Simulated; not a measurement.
A periodic model of amorphous Hf7Si7O28H4 on silicon (001): The frame is taken from a snapshot of dynamics held at 1300 K (mean kinetic temperature of the stretch 1287 K), run with the CHGNet potential and a short-range wall. O atoms were pushed apart under 1.9 Å during the dynamics, to hinder bonds among them. The film was packed at a set density and make-up, and crystal atoms are held in the hot stages. The stretch lasted under a few ps.

```
CELL_PARAMETERS angstrom
      7.73575     0.00000     0.00000
      0.00000     7.73575     0.00000
      0.00000     0.00000    23.29515
ATOMIC_POSITIONS crystal
  Si 0.18804 0.94994 0.03267
  Si 0.27241 0.50066 0.02845
  Si 0.69171 0.11141 0.02260
  Si 0.74897 0.40947 0.01573
  Si 0.95241 0.99937 0.08313
  Si 0.00148 0.51092 0.06510
  Si 0.47986 0.01147 0.08063
  Si 0.53697 0.52198 0.07148
  Si 0.00000 0.25000 0.13028
  Si 0.00000 0.75000 0.13028
  Si 0.50000 0.25000 0.13028
  Si 0.50000 0.75000 0.13028
  Si 0.25000 0.25000 0.18899
  Si 0.25000 0.75000 0.18899
  Si 0.75000 0.25000 0.18899
  Si 0.75000 0.75000 0.18899
  Si 0.25000 0.00000 0.24769
  Si 0.25000 0.50000 0.24769
  Si 0.75000 0.00000 0.24769
  Si 0.75000 0.50000 0.24769
  Si 0.00000 0.00000 0.30639
  Si 0.00000 0.50000 0.30639
  Si 0.50000 0.00000 0.30639
  Si 0.50000 0.50000 0.30639
  Si 0.00000 0.25000 0.36510
  Si 0.00000 0.75000 0.36510
  Si 0.50000 0.25000 0.36510
  Si 0.50000 0.75000 0.36510
  Si 0.25415 0.29007 0.43301
  Si 0.26740 0.76622 0.42687
  Si 0.75848 0.23666 0.42325
  Si 0.76072 0.72916 0.43032
  Si 0.23155 0.08352 0.49572
  Si 0.37212 0.53139 0.48451
  Si 0.74578 0.02000 0.48763
  Si 0.69944 0.48090 0.47452
  Hf 0.56112 0.72666 0.98679
  Hf 0.86977 0.03510 0.81735
  Hf 0.51579 0.93928 0.86979
  Hf 0.52287 0.36965 0.76698
  Hf 0.21835 0.73015 0.74857
  Hf 0.28431 0.54098 0.88214
  Hf 0.92934 0.06256 0.59241
  Si 0.17213 0.13747 0.71545
  Si 0.47007 0.66100 0.61661
  Si 0.89972 0.35279 0.69334
  Si 0.86176 0.59528 0.58623
  Si 0.84343 0.67517 0.83037
  Si 0.53867 0.03196 0.56225
  Si 0.15035 0.16519 0.92301
  O  0.72790 0.27518 0.71319
  O  0.61210 0.12554 0.81408
  O  0.48987 0.69689 0.90477
  O  0.34912 0.23571 0.72282
  O  0.16737 0.36820 0.93644
  O  0.77175 0.81942 0.87214
  O  0.96752 0.11271 0.88814
  O  0.06583 0.19257 0.54209
  O  0.37356 0.62354 0.68896
  O  0.89851 0.80835 0.59659
  O  0.05471 0.63369 0.85286
  O  0.87850 0.79721 0.76585
  O  0.64852 0.98974 0.96236
  O  0.65687 0.57142 0.61286
  O  0.12250 0.12593 0.99645
  O  0.36293 0.84034 0.80719
  O  0.41518 0.19389 0.54208
  O  0.46770 0.87469 0.60660
  O  0.99643 0.16880 0.75896
  O  0.26019 0.72773 0.00274
  O  0.66617 0.15500 0.59441
  O  0.71276 0.53312 0.80478
  O  0.96004 0.48281 0.64136
  O  0.32029 0.04758 0.91112
  O  0.36622 0.58263 0.55319
  O  0.18477 0.93525 0.70708
  O  0.86339 0.50939 0.52420
  O  0.05030 0.18394 0.66032
  H  0.41238 0.38759 0.84201
  H  0.01357 0.44450 0.73262
  H  0.30530 0.52464 0.79348
  H  0.66561 0.45078 0.95840
```

Level of theory: PBE, scalar-relativistic without spin-orbit coupling (plane waves to 420 eV, PAW). Sampling: a 2×2×1 Γ-centred mesh; Fermi-Dirac width 0.1 eV; no spin polarisation.

Q: What static pressure (without the ions' kinetic part) does the frame have on this sampling and cutoff?

A: -0.11 GPa

Q: Give the forces on the atoms.

A: 
```
atom     Fx     Fy     Fz
----  -----  -----  -----
Si1    2.25  -0.18  -0.26
Si2    0.37   1.07  -1.17
Si3    0.99  -1.85  -0.52
Si4    1.10   0.56   0.18
Si5   -1.88  -0.10  -0.50
Si6   -0.84  -1.26   0.92
Si7   -1.60  -1.46  -1.22
Si8   -0.79  -2.07   2.32
Si9    0.16   1.23   0.34
Si10  -0.91  -0.75   0.88
Si11  -0.27   1.97   1.29
Si12   0.86   0.57   1.04
Si13  -0.02   0.32   0.10
Si14  -0.12  -0.22  -0.14
Si15   0.18   0.11   0.05
Si16   0.10  -0.35   0.33
Si17   0.13   0.13  -0.05
Si18  -0.03  -0.24   0.00
Si19  -0.02   0.05   0.01
Si20  -0.22   0.23   0.07
Si21   0.14  -0.05   0.15
Si22   0.04   0.02  -0.04
Si23  -0.06  -0.12   0.01
Si24  -0.18  -0.11   0.02
Si25   1.04   0.53   0.47
Si26   0.29  -0.15   1.01
Si27  -0.18   0.10   0.61
Si28   1.32   0.36   0.20
Si29   0.07   0.87  -2.70
Si30  -0.88   0.22   0.55
Si31  -1.10   0.22  -0.81
Si32  -0.61   2.68  -1.57
Si33   0.28   0.94   2.68
Si34   0.96   0.20   0.21
Si35   0.18  -3.27  -0.44
Si36  -0.41   0.20  -0.05
Hf37  -0.84   1.03   0.55
Hf38  -1.40   0.29  -2.14
Hf39  -1.39   0.54   0.47
Hf40   1.90  -0.45   0.34
Hf41  -0.28  -1.30   0.65
Hf42  -1.12   0.54   0.80
Hf43  -3.54  -0.93  -0.99
Si44  -2.01  -0.07   0.33
Si45  -1.88   0.09  -1.37
Si46   3.96   0.70  -1.53
Si47  -1.20   1.06   3.58
Si48   2.58  -1.25  -3.62
Si49  -0.78  -0.38  -1.51
Si50  -1.29  -1.10   3.01
O51   -3.70   0.52   0.73
O52    1.26   0.14   0.27
O53   -1.09  -0.69  -0.62
O54    0.06   0.47   0.62
O55    0.68   1.58  -2.65
O56   -0.48   1.69   0.20
O57    2.16   0.60   0.82
O58    2.53  -1.15  -2.01
O59    1.22   0.05  -2.06
O60    0.84  -1.87  -0.39
O61   -1.49   0.12  -0.87
O62    1.66   0.34   2.90
O63   -0.24  -0.84  -0.46
O64    0.21   0.33   0.18
O65    0.61  -1.19  -2.47
O66   -0.20  -0.28   0.03
O67   -3.33  -2.34  -1.45
O68   -0.15  -0.82   0.13
O69    2.34  -0.58   1.33
O70    0.39   1.65  -0.14
O71    5.05   0.85   3.04
O72   -0.74  -1.12   0.39
O73   -1.30   1.38  -2.33
O74   -0.26   0.42  -1.01
O75   -0.03   0.82   3.11
O76    0.62  -0.42  -0.69
O77    0.05  -0.21   0.33
O78   -1.18   1.75   0.07
H79    0.80  -1.27   0.24
H80    0.40   0.73   1.01
H81    0.37  -0.33  -0.15
H82   -0.10   0.53  -0.63
```
(forces in eV/Å)
